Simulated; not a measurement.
A structure of (Zr,Nb)C alloy cell Nb3Zr5C8 (rock salt start) off equilibrium:

```yaml
crystal:
  lattice:
    - [0.00123, 4.63399, 4.63399]
    - [4.63399, 0.00123, 4.63399]
    - [4.63399, 4.63399, 0.00123]
  atoms:
    - { symbol: Nb, position: [0.00000, 0.00000, 0.00000] }
    - { symbol: Zr, position: [0.00000, 0.00000, 0.50000] }
    - { symbol: Zr, position: [0.00000, 0.50000, 0.00000] }
    - { symbol: Zr, position: [0.00000, 0.50000, 0.50000] }
    - { symbol: Zr, position: [0.50000, 0.00000, 0.00000] }
    - { symbol: Nb, position: [0.50000, 0.00000, 0.50000] }
    - { symbol: Nb, position: [0.50000, 0.50000, 0.00000] }
    - { symbol: Zr, position: [0.50000, 0.50000, 0.50000] }
    - { symbol: C, position: [0.25762, 0.25001, 0.25001] }
    - { symbol: C, position: [0.24999, 0.24238, 0.74999] }
    - { symbol: C, position: [0.24999, 0.74999, 0.24238] }
    - { symbol: C, position: [0.25364, 0.75364, 0.75364] }
    - { symbol: C, position: [0.74636, 0.24636, 0.24636] }
    - { symbol: C, position: [0.75001, 0.25001, 0.75762] }
    - { symbol: C, position: [0.75001, 0.75762, 0.25001] }
    - { symbol: C, position: [0.74238, 0.74999, 0.74999] }
```

Level of theory: PBE (plane waves to 420 eV, PAW). Spin–orbit coupling is left out; the runs are not spin-polarised. Its k-point mesh 5×5×5, Fermi–Dirac width 0.05 eV.

Task: What forces act on the atoms (eV/Å, in the order given), and what is the pressure?

Result: 
```json
[
 {"atom": "Nb1", "Fx": "0.000", "Fy": "0.000", "Fz": "0.000"},
 {"atom": "Zr2", "Fx": "0.000", "Fy": "0.000", "Fz": "0.000"},
 {"atom": "Zr3", "Fx": "0.000", "Fy": "0.000", "Fz": "0.000"},
 {"atom": "Zr4", "Fx": "0.000", "Fy": "0.000", "Fz": "0.000"},
 {"atom": "Zr5", "Fx": "0.000", "Fy": "0.000", "Fz": "0.000"},
 {"atom": "Nb6", "Fx": "0.000", "Fy": "0.000", "Fz": "0.000"},
 {"atom": "Nb7", "Fx": "0.000", "Fy": "0.000", "Fz": "0.000"},
 {"atom": "Zr8", "Fx": "0.000", "Fy": "0.000", "Fz": "0.000"},
 {"atom": "C9", "Fx": "-0.004", "Fy": "0.050", "Fz": "0.050"},
 {"atom": "C10", "Fx": "-0.050", "Fy": "0.004", "Fz": "-0.050"},
 {"atom": "C11", "Fx": "-0.050", "Fy": "-0.050", "Fz": "0.004"},
 {"atom": "C12", "Fx": "0.035", "Fy": "0.035", "Fz": "0.035"},
 {"atom": "C13", "Fx": "-0.035", "Fy": "-0.035", "Fz": "-0.035"},
 {"atom": "C14", "Fx": "0.050", "Fy": "0.050", "Fz": "-0.004"},
 {"atom": "C15", "Fx": "0.050", "Fy": "-0.004", "Fz": "0.050"},
 {"atom": "C16", "Fx": "0.004", "Fy": "-0.050", "Fz": "-0.050"}
]
```

Pressure: -2.47 GPa.
